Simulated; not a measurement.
Phonon-limited transport in metals: AuAl₂ (Fm-3m) under several functionals (unnamed code without spin-orbit coupling). The PBE cell:

```cif
data_Al8Au4
_chemical_formula_sum 'Al8 Au4'
_space_group_name_H-M_alt 'Fm-3m'
_space_group_IT_number 225
_space_group_name_Hall '-F 4 2 3'
_cell_length_a 6.06059
_cell_length_b 6.06059
_cell_length_c 6.06059
_cell_angle_alpha 90.000
_cell_angle_beta 90.000
_cell_angle_gamma 90.000
loop_
_atom_site_label
_atom_site_type_symbol
_atom_site_symmetry_multiplicity
_atom_site_Wyckoff_symbol
_atom_site_fract_x
_atom_site_fract_y
_atom_site_fract_z
_atom_site_occupancy
Al1 Al 8 c 0.25000 0.25000 0.25000 1
Au1 Au 4 a 0.00000 0.00000 0.00000 1
```
(The calculation used a cell of 3 atoms; values per cell refer to that cell.)

| Functional | cell relaxed with | volume (Å³/atom) | resistivity at 300 K | mean free path at 300 K | electron-phonon coupling λ | logarithmic mean phonon energy |
|---|---|---|---|---|---|---|
| PBE | PBE | 18.55 | 6.6 μΩ·cm | 17.4 nm | 0.35 | 17.6 meV |
| PBEsol | PBEsol | 18.03 | 6.0 μΩ·cm | 18.6 nm | 0.33 | 18.2 meV |

For the resistivity at 300 K, PBE gives 6.6 μΩ·cm and PBEsol 6.0 μΩ·cm: PBE lies slightly above, by no more than the two runs' mesh errors together.

Metals; harmonic phonons alone scatter; means over directions. The mean free path is weighted by the current that each state carries. Halving the electron mesh moves these values by up to 8 %; q meshes are mostly untested. Spin-orbit coupling is left out.
